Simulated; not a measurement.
Band offset of AlAs/GaAs (001) on AlAs by the potential line-up, from a (001) superlattice of 6 double layers of AlAs and 8 of GaAs (both in the zinc blende type), in-plane lattice that of AlAs; the cell holds Al6As14Ga8. Offsets are the edge of GaAs less that of AlAs.

Values marked by level come from PBE (plane waves to 420 eV, PAW); HSE06 (plane waves to 420 eV, PAW). Geometries and values that name no level are of the first. No spin–orbit coupling; PBE gaps are too small against experiment. Its k-point mesh 8×8×1, Fermi–Dirac width 0.01 eV. HSE06 ran on meshes of its own (5×5×4); its edges and gaps are taken over the mesh and over extra points off it, mostly where PBE has its edges.

| quantity (eV) | AlAs | GaAs |
|---|---|---|
| valence edge over the bulk's mean potential (HSE06) | 0.611 | 1.219 |
| conduction edge over the same (HSE06) | 2.743 | 2.251 |

In the superlattice the mean electrostatic potential energy in GaAs lies -0.105 eV against that in AlAs (PBE).

Q: Work out the offsets and the type of alignment.

A: Valence: 1.219 − (0.611) + (-0.105) = +0.50 eV. Conduction: 2.251 − (2.743) + (-0.105) = -0.60 eV. The junction is type I (straddling).
